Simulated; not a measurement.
Step 1 of the relaxation of Au on the Ge site in germanium, charge 0: positions (Å) and forces (eV/Å). Level of theory: PBE, PAW (plane waves to 420 eV). 2×2×2 shifted k-points, spin-polarised from a moment of 1 μB. The relaxation began from host sites, with small random moves.

```
64
Lattice="11.5200 0.0000 0.0000 0.0000 11.5200 0.0000 0.0000 0.0000 11.5200" Properties=species:S:1:pos:R:3:forces:R:3 pbc="T T T"
Au    -0.0222     0.0137     0.0540    0.3038    0.0603   -0.6558
Ge     0.0055     2.8737     2.8832   -0.1464    0.2168    0.1813
Ge     1.4020     1.4864     1.4429    0.4272   -0.3379   -0.0930
Ge     1.4381     4.3274     4.3247    0.0400   -0.0371   -0.0053
Ge     2.8814    -0.0087     2.8781   -0.2131    0.1514   -0.1239
Ge     2.8826     2.8715    -0.0016   -0.0888    0.0890    0.0596
Ge     4.3141     1.4333     4.3196    0.1306    0.0723   -0.0321
Ge     4.3120     4.3162     1.4418    0.1170    0.0507   -0.0908
Ge     0.0009    -0.0053     5.7672    0.0090    0.0250   -0.0142
Ge     0.0023     2.8772     8.6317   -0.0011    0.0123    0.0772
Ge     1.4480     1.4429     7.2029   -0.0610   -0.0939    0.0045
Ge     1.4319     4.3238    10.0789    0.1000   -0.0663   -0.0217
Ge     2.8811     0.0005     8.6489    0.0203   -0.1207   -0.0914
Ge     2.8800     2.8721     5.7558    0.0243    0.0967   -0.0215
Ge     4.3181     1.4384    10.0714   -0.0211   -0.0172    0.0846
Ge     4.3280     4.3170     7.1972   -0.1053   -0.0400    0.0178
Ge    -0.0059     5.7536     0.0020    0.0252    0.0322    0.0259
Ge    -0.0024     8.6343     2.8865   -0.1304    0.2159   -0.2110
Ge     1.4379     7.1932     1.4455   -0.0387    0.0442   -0.0369
Ge     1.4356    10.0724     4.3222    0.0293    0.0512   -0.0467
Ge     2.8849     5.7528     2.8778   -0.0141    0.0166    0.0679
Ge     2.8721     8.6363    -0.0023    0.1269   -0.1202    0.2128
Ge     4.3280     7.2010     4.3159   -0.0925   -0.0084    0.0692
Ge     4.3188    10.0746     1.4329   -0.0101    0.0013    0.0317
Ge     0.0056     5.7608     5.7530   -0.0668   -0.0419    0.0957
Ge    -0.0062     8.6336     8.6415    0.1552    0.0793    0.0634
Ge     1.4365     7.1953     7.1932    0.0013   -0.0087   -0.0080
Ge     1.4895    10.0463    10.0761   -0.6321    0.4471   -0.0017
Ge     2.8814     5.7638     8.6320   -0.0050    0.0036    0.0739
Ge     2.8774     8.6425     5.7683    0.0236   -0.0946   -0.0668
Ge     4.3172     7.2044    10.0873    0.0827   -0.1139   -0.1151
Ge     4.3169    10.0754     7.1929    0.1058    0.1130    0.0205
Ge     5.7558    -0.0019    -0.0077    0.0329    0.0360    0.0625
Ge     5.7618     2.8884     2.8774   -0.0929   -0.0961    0.0352
Ge     7.2025     1.4466     1.4344   -0.0639   -0.0994    0.0542
Ge     7.2061     4.3135     4.3188   -0.0194    0.0478    0.0492
Ge     8.6326    -0.0016     2.8849   -0.0646    0.0475   -0.0097
Ge     8.6415     2.8714     0.0022   -0.0072    0.0690   -0.0574
Ge    10.0776     1.4314     4.3192    0.0571    0.0088   -0.0060
Ge    10.0793     4.3112     1.4385    0.0048    0.0002    0.0661
Ge     5.7623     0.0083     5.7627   -0.0365   -0.1761   -0.0566
Ge     5.7582     2.8712     8.6405    0.0913    0.0522   -0.0015
Ge     7.1972     1.4315     7.2011   -0.0343    0.1506   -0.0837
Ge     7.1911     4.3211    10.0797    0.0114    0.0529   -0.0575
Ge     8.6379     0.0087     8.6405   -0.1075   -0.2254   -0.0002
Ge     8.6454     2.8737     5.7634   -0.0605   -0.0377    0.0216
Ge    10.0418     1.4590    10.0378    0.3642   -0.1165    0.2953
Ge    10.0740     4.3136     7.1979    0.0617    0.1260   -0.1035
Ge     5.7575     5.7605     0.0086   -0.0064   -0.0077    0.0555
Ge     5.7674     8.6356     2.8827    0.0150    0.0268   -0.0761
Ge     7.2080     7.1969     1.4427   -0.0427   -0.0193   -0.0641
Ge     7.2004    10.0820     4.3112   -0.0638   -0.0148    0.2007
Ge     8.6446     5.7599     2.8878    0.0235    0.0194   -0.0309
Ge     8.6456     8.6445    -0.0054   -0.0274    0.0264    0.2235
Ge    10.0866     7.2041     4.3245   -0.0603   -0.1084    0.0133
Ge    10.0627    10.1351     1.4236   -0.0530   -0.5371    0.1924
Ge     5.7608     5.7540     5.7667    0.0311   -0.0044   -0.1197
Ge     5.7577     8.6463     8.6460   -0.0609   -0.0740   -0.0707
Ge     7.1942     7.1964     7.1942    0.0454    0.0469    0.0993
Ge     7.1956    10.0734    10.0843    0.0904    0.0895   -0.0576
Ge     8.6479     5.7573     8.6367   -0.0876   -0.0227    0.0665
Ge     8.6458     8.6332     5.7609   -0.0995    0.0719   -0.0622
Ge    10.0803     7.2017    10.0888    0.0044   -0.0118   -0.0640
Ge    10.0720    10.0805     7.2040    0.0596    0.0014    0.0357
```

The cell's energy here lies 0.12 eV above the relaxed end, reached after 9 steps.
